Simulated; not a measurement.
The parent structure is an 8-atom supercell of ZnSe in the zinc blende structure (space group F-43m, No. 216; a = 5.733 Å) at its relaxed geometry.

Method: PBE, PAW, cutoff 420 eV, no spin-orbit coupling, earlier PAW set.

One neutral defect a cell, atoms relaxed at fixed cell.

One change was made to it. Results:

```json
[
 {"quantity": "largest displacement of a host atom from its site in the perfect cell", "base": "–", "after": "0.09 Å"},
 {"quantity": "pressure", "base": "0.0 GPa", "after": "7.7 GPa"}
]
```

**Question.** What was done to the base?
A) Zn interstitial (started 2.48 Å from the nearest host atom)
B) Zn vacancy
C) Se on a Zn site (antisite)
D) Se vacancy, symmetric start

**Answer.** A, Zn interstitial (started 2.48 Å from the nearest host atom). For comparison, the pressure in the other runs: Zn vacancy gives -2.1 GPa; Se vacancy, symmetric start gives -2.9 GPa; Se on a Zn site (antisite) gives 3.1 GPa.

ZnSe itself is non-magnetic; other spin states of the defects were not ruled out. The cell is small, so the values are those of an ordered compound at a high defect concentration; dilute-limit values will differ. A case with no gap was solved on a k-mesh chosen for an insulator, which is coarse for it. Defects with a symmetric start kept the site's symmetry and may sit on a saddle; the others started slightly shaken. Seeded moments were not kept for Zn interstitial (started 2.48 Å from the nearest host atom), Se vacancy and Se on a Zn site (antisite).
